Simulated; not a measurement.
We consider SiO2 (Fd-3m, No. 227, 6 atoms in the cell; start mp-8352; a measured phase of this formula has another space group), described by PBEsol (PAW).

Numerical settings: plane-wave cutoff 520 eV, 8×8×8 k mesh, Fermi–Dirac smearing 0.01 eV, scalar-relativistic PAW data made under PBE.

Computed at the level's own relaxed cell.

```xyz
6
Lattice="0.0000 3.7156 3.7156 3.7156 0.0000 3.7156 3.7156 3.7156 0.0000" Properties=species:S:1:pos:R:3 pbc="T T T"
Si     1.8578     1.8578     1.8578
Si     0.0000     0.0000     0.0000
O      2.7867     2.7867     0.9289
O      2.7867     0.9289     2.7867
O      0.9289     0.9289     0.9289
O      0.9289     2.7867     2.7867
```

Question: List the 20 lowest band energies at Γ above −25 eV (eV, relative to the valence band maximum), grouping those that round alike.

Answer: At Γ: -19.32, -17.29 (×3), -10.11, -5.96 (×3), -2.55 (×2), -2.04 (×3), -0.01 (×3), 5.49, 8.58 (×3).

A start named mp-… is a Materials Project structure, which need not be a measured phase.
